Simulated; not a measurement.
CaSi$_{2}$ (R-3m), PBEsol, DFPT electron-phonon coupling, linearised Boltzmann equation: phonon-limited resistivity 27.4 μΩ·cm at 300 K along z (a = (1.91, 1.10, 5.22) Å; b = (-1.91, 1.10, 5.22) Å; c = (0.00, -2.20, 5.22) Å), 37.5 μΩ·cm at 400 K.

Question: What is the classical skin depth at 10 GHz and 300 K for current along z (nonmagnetic, μ₀ = 1.257×10⁻⁶ H/m)?

Answer: δ = √(ρ/(π f μ₀)) = 2630 nm.

Question: Estimate the electronic thermal conductivity along z at 300 K by the Wiedemann-Franz law (L₀ = 2.44×10⁻⁸ W·Ω/K²).

Answer: L₀T/ρ = 2.44×10⁻⁸ × 300/(27.4×10⁻⁸) = 26.7 W/(m·K). Inelastic scattering puts the true Lorenz number somewhat under L₀ near and below the Debye temperature.

Question: What temperature coefficient of resistance follows, and how does it compare with 1/T?

Answer: (ρ₄₀₀ − ρ₃₀₀)/(100 K × ρ₃₀₀) = 3.69×10⁻³ K⁻¹, against 1/T = 3.33×10⁻³ K⁻¹ for a resistivity proportional to T. Phonons still being populated at 300 K are expected to put it above 1/T, but this run doesn't resolve the excess: halving the electron mesh moves the resistivity by 11 % at 300 K and 7 % at 400 K. Impurities would add a constant and lower the coefficient.

A metal at this level (no band gap). Only scattering by harmonic phonons is included (no impurities, grain boundaries, electron-electron scattering or thermal expansion). Spin-orbit coupling is left out. Halving the electron mesh (28x28x28) moves the resistivity by up to 11 % at 300 K. Smearing 0.20 eV; phonons on a 4x4x4 q mesh, which this run doesn't test.

Computed structure with no diffraction record at hand here (it may be known, metastable or hypothetical): CaSi2 (R-3m).
